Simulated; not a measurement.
Adsorption energy and surface dipole of Cl on the 1x1 (0001) surface of corundum (cut with top plane Al), one in a 1x1 cell, started at the site 'hollow Al-O-O-O over O at depth 2.3 Å', worked from the runs' numbers; total energies count from the potentials' own zero.

Host crystal: corundum, with a band gap (PBE, scalar-relativistic without spin-orbit coupling).

Calculation: PBE (plane waves to 420 eV, PAW).

Slab: 21 atoms, 6.7 Å thick at the start under the adsorbate (thin: gaps and levels are the slab's own); k 6x6x1, smearing 0.01 eV, dipole-corrected; 9 atoms held, the rest relaxed; no symmetry held; spin-polarised, ending with about 1.0 μB a cell, a value that depends on the mesh; orders that need a larger cell were not tried, no spin-orbit, no U, no dispersion correction. The slab shows no gap over 0.04 eV on its mesh. At the end it is bonded to Al. In PBE it is, or lies within 0.03 eV of, the lowest of the starts that converged.

| quantity | value |
|---|---|
| slab with the adsorbate | -12215.141 eV |
| clean slab, same cell and mesh | -11135.399 eV |
| reference, ½ Cl2(g) | -1079.444 eV |
| area of the cell | 20.03 Å² |
| change of the step from the bottom to the top vacuum level | 2.025 eV |

Q: What is the adsorption energy against this reference?

A: E(slab + adsorbate) − E(slab) − E(reference) = -0.30 eV, so in this state the adsorbate is more stable than in the reference, at a coverage of 4.99 a nm².

Q: What dipole does adsorption add to the slab along the outward normal (Helmholtz relation, ε₀ = 0.005526 e/(V·Å))?

A: p = −ε₀·A·ΔV = -0.224 e·Å = -1.08 D; its negative end points to the vacuum, which raises the vacuum level.
